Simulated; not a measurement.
A 49-atom cell of F interstitial in TiSi2 (Fddd), charge 0, off equilibrium (a step of a relaxation). Level of theory: PBE, PAW (plane waves to 420 eV). 4×5×4 shifted k-points, no spin polarisation. The relaxation began from host sites. No random moves were made, so the site's symmetry is held. Other starts of this defect can end lower.

```
49
Lattice="9.610 0.000 0.000 0.000 8.265 0.000 0.000 0.000 8.567" Properties=species:S:1:pos:R:3 pbc="T T T"
Ti     0.000     0.000     4.283
Ti     0.000     4.132     0.000
Ti     1.201     2.066     6.425
Ti     1.201     6.198     2.142
Ti     2.402     0.000     0.000
Ti     2.402     4.132     4.283
Ti     3.604     2.066     2.142
Ti     3.604     6.198     6.425
Si     0.000     1.348     0.000
Si     0.000     2.785     4.283
Si     0.000     5.480     4.283
Si     0.000     6.917     0.000
Si     1.201     0.718     2.142
Si     1.201     3.414     2.142
Si     1.201     4.851     6.425
Si     1.201     7.546     6.425
Si     2.402     1.348     4.283
Si     2.402     2.785     0.000
Si     2.402     5.480     0.000
Si     2.402     6.917     4.283
Si     3.604     0.718     6.425
Si     3.604     3.414     6.425
Si     3.604     4.851     2.142
Si     3.604     7.546     2.142
Ti     4.805     0.000     4.283
Ti     4.805     4.132     0.000
Ti     6.006     2.066     6.425
Ti     6.006     6.198     2.142
Ti     7.208     0.000     0.000
Ti     7.208     4.132     4.283
Ti     8.409     2.066     2.142
Ti     8.409     6.198     6.425
Si     4.805     1.348     0.000
Si     4.805     2.785     4.283
Si     4.805     5.480     4.283
Si     4.805     6.917     0.000
Si     6.006     0.718     2.142
Si     6.006     3.414     2.142
Si     6.006     4.851     6.425
Si     6.006     7.546     6.425
Si     7.208     1.348     4.283
Si     7.208     2.785     0.000
Si     7.208     5.480     0.000
Si     7.208     6.917     4.283
Si     8.409     0.718     6.425
Si     8.409     3.414     6.425
Si     8.409     4.851     2.142
Si     8.409     7.546     2.142
F      0.000     0.000     1.103
```

### Question
Which atoms (counted from 1) feel the largest forces, and how much energy is released by the end of this relaxation?

### Answer

```tsv
atom	Fx	Fy	Fz	size (eV/Å)
Si12	0.18	-5.06	-3.86	6.37
Si9	-0.18	5.06	-3.86	6.37
Si13	3.99	2.38	4.04	6.16
Si48	-3.99	-2.38	4.04	6.16
Ti29	-1.29	0.01	-0.60	1.43
Ti5	1.29	-0.01	-0.60	1.43
```
Relaxation lowers the energy by 4.98 eV.
